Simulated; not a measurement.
Start of a relaxation of (Ga,Zn)(N,O) alloy cell Ga5Zn3N5O3 (wurtzite start), prepared with a machine-learned potential:

```xyz
32
Lattice="6.5455 0.0000 -0.0050 -3.2728 5.6708 0.0022 -0.0081 -0.0006 10.5703" Properties=species:S:1:pos:R:3 pbc="T T T"
Ga     0.0267     1.9122     0.0584
Zn     0.0712     1.9231     5.1926
Zn    -1.6764     4.6713     0.0958
Zn    -1.6407     4.7281     5.1723
Ga     3.2443     1.9737     0.0980
Ga     3.2103     1.9197     4.9048
Ga     1.6907     4.6229     0.0978
Zn     1.6165     4.6870     4.9903
Ga     1.6032     0.9126     2.6051
Ga     1.5798     0.9021     7.8667
Zn    -0.0411     3.7838     2.7411
Ga    -0.0616     3.7497     7.7543
Zn     4.9248     0.9384     2.4954
Ga     4.9531     0.9768     7.8676
Ga     3.2868     3.8232     2.6146
Ga     3.3322     3.8192     8.0037
N      0.0445     1.8650     1.8859
N     -0.0051     1.8637     7.4498
N     -1.6765     4.7515     2.0037
N     -1.6485     4.7367     7.4325
N      3.2269     1.9084     1.9626
O      3.2816     1.8733     7.5562
N      1.6625     4.6963     1.9453
O      1.6361     4.7597     7.5901
N      1.6657     0.9541     4.5710
O      1.6436     1.0490     9.8455
N     -0.0096     3.7826     4.7998
O      0.0868     3.7139     9.8155
O      4.8408     0.9904     4.8447
O      4.8908     0.9609     9.8720
N      3.2750     3.7455     4.5854
N      3.2078     3.7281     9.8757
```

All values below come from PBE (plane waves to 420 eV, PAW). Spin–orbit coupling is left out. Its k-point mesh 4×4×2, Fermi–Dirac width 0.01 eV.

Held fixed: nothing of the cell; free forces relaxed under 0.03 eV/Å.

Task: What does it relax into, and how much energy is released?

Result: The energy falls by 0.154 eV, and the end has space group P1.

```xyz
32
Lattice="6.5524 -0.0035 -0.0193 -3.2792 5.6821 0.0079 -0.0312 -0.0031 10.5622" Properties=species:S:1:pos:R:3 pbc="T T T"
Ga     0.0434     1.9355     0.0920
Zn     0.0524     1.9267     5.1748
Zn    -1.7094     4.6568     0.1180
Zn    -1.6597     4.7569     5.1839
Ga     3.2488     1.9611     0.1041
Ga     3.2216     1.9165     4.9424
Ga     1.6771     4.6295     0.1152
Zn     1.6146     4.6624     4.9680
Ga     1.6147     0.9153     2.6160
Ga     1.5608     0.9129     7.8784
Zn    -0.0296     3.7922     2.7560
Ga    -0.0732     3.7647     7.7284
Zn     4.9312     0.9346     2.5245
Ga     4.9238     0.9696     7.8640
Ga     3.2975     3.8192     2.6160
Ga     3.2970     3.8223     7.9562
N      0.0433     1.8831     1.9360
N     -0.0267     1.8718     7.4098
N     -1.6589     4.7545     2.0245
N     -1.6768     4.7536     7.4085
N      3.2354     1.9079     1.9746
O      3.2503     1.8722     7.3773
N      1.6594     4.6982     1.9682
O      1.6084     4.7633     7.5006
N      1.6560     0.9577     4.5830
O      1.6325     1.0405     9.8549
N     -0.0415     3.7932     4.8008
O      0.0489     3.7324     9.8284
O      4.8458     0.9775     4.7247
O      4.8459     0.9498     9.8619
N      3.2891     3.7567     4.5913
N      3.1808     3.7222     9.8546
```
